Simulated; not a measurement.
# CoGe (1 1 1) on silicon (1 1 1) (film strained to the substrate, started from cuts of the bulks and a machine-learned relaxation; slabs Si30 and Co16Ge16, which can lie off the formulas)

A periodic stack without vacuum, CoGe (1 1 1) on silicon (1 1 1) (film strained to the substrate, started from cuts of the bulks and a machine-learned relaxation; slabs Si30 and Co16Ge16, which can lie off the formulas): substrate slab Si30, film Co16Ge16, surface cells [[1, -2], [1, 1]] and [[0, -1], [1, 0]], film strained by +2.2 and +2.2 %, outermost planes Si/Si and Ge/Co as cut, which need not be the usual terminations and can put a slab off its formula.

The film is cut from cubic CoGe (B20 type), a high-pressure form; at ambient pressure CoGe is monoclinic. The start was prepared with a machine-learned potential, and the result is one local minimum, with the in-plane cell held and forces under 0.04 eV/Å; the film can end far from its bulk form.

Method: PBE (plane waves to 420 eV, PAW). Scalar-relativistic, without spin–orbit coupling; the runs are not spin-polarised; PBE gaps are too small against experiment. Its k-point mesh 5×5×1, Fermi–Dirac width 0.05 eV.

- interface area = 38.9 Å²
- period = 27.32 Å
- heights between the nearest atoms of the two slabs at the two interfaces = 0.61 and 1.71 Å
- Co–Si contacts across the interfaces within 1.22 times the sum of covalent radii = 8, mean 2.31 Å
- Ge–Si contacts across the interfaces within 1.22 times the sum of covalent radii = 6, mean 2.62 Å
- estimate of the barrier = withheld, since the two interfaces are unlike
- slope of the mean potential energy in the substrate = -2.0 MV/cm × e

```xyz
62
Lattice="6.6991 -0.0003 0.0913 -3.3502 5.8012 0.0542 1.2495 -0.3092 27.3403" Properties=species:S:1:pos:R:3 pbc="T T T"
Si     6.7584     2.4597     0.8954
Si     2.0011     3.8340     0.9067
Si    -0.1797     4.8703     0.8942
Si     6.1276     1.8773     3.1216
Si     2.7596     3.7833     3.1497
Si    -0.5889     5.6948     3.0946
Si     4.9828     3.7648     3.9570
Si     1.6382     5.7163     3.9137
Si     1.6376     1.8305     3.8656
Si     4.9293     3.7277     6.3232
Si     1.5960     5.6867     6.2894
Si     1.6065     1.7795     6.2358
Si     3.8114     5.6506     7.1231
Si     3.8159     1.7828     7.0800
Si     0.4711     3.7199     7.0034
Si     3.7804     5.6111     9.4867
Si     3.7827     1.7428     9.4505
Si     0.4372     3.6787     9.3744
Si     6.0225     1.7382    10.2361
Si     2.6421     3.6743    10.2265
Si    -0.6970     5.5793    10.2096
Si     5.9767     1.6944    12.6052
Si     2.6177     3.6231    12.5948
Si    -0.7243     5.5513    12.5797
Si     4.8354     3.6046    13.4080
Si     1.4971     5.5553    13.3947
Si     1.5057     1.6685    13.3290
Si     4.3505     2.8809    15.5938
Si     1.1015     6.2516    15.6085
Si     2.2949     1.5788    15.5447
Co     0.3039     3.5199    18.6674
Co     2.8093     3.0413    17.2730
Co     2.8681     0.1431    17.2273
Co     5.3495     1.6431    17.2854
Ge     0.3404     3.5609    16.1630
Ge     4.7905     4.1641    17.9836
Ge     0.8813     1.2901    17.8805
Ge     1.9744     5.1412    17.9592
Co     3.6216     1.5418    21.3216
Co     6.0734     1.0641    19.8537
Co     2.8628     3.9243    19.8530
Co     1.9865    -0.2887    19.7796
Ge     3.6527     1.5795    18.9947
Ge     1.3570     2.1607    20.5902
Ge     0.8828     5.0741    20.6341
Ge     5.2876     3.2174    20.6659
Co     6.9225    -0.4314    23.8788
Co    -0.6660     4.8901    22.4601
Co     6.1709     1.9530    22.4806
Co     1.9580     3.5356    22.4360
Ge     3.6112     5.4048    21.5995
Ge     4.6584     0.2165    23.2538
Ge     4.2147     3.1183    23.3540
Ge     1.9345     1.2350    23.2728
Co     0.2371     3.4005    26.4365
Co     2.5934     3.0159    25.0408
Co     2.6555    -0.2030    25.0482
Co     5.4323     1.5677    25.0785
Ge     0.2496     3.4201    24.1157
Ge     4.6358     3.6741    26.1883
Ge     0.9538     1.1682    25.8968
Ge     1.7150     5.1883    25.8988
```
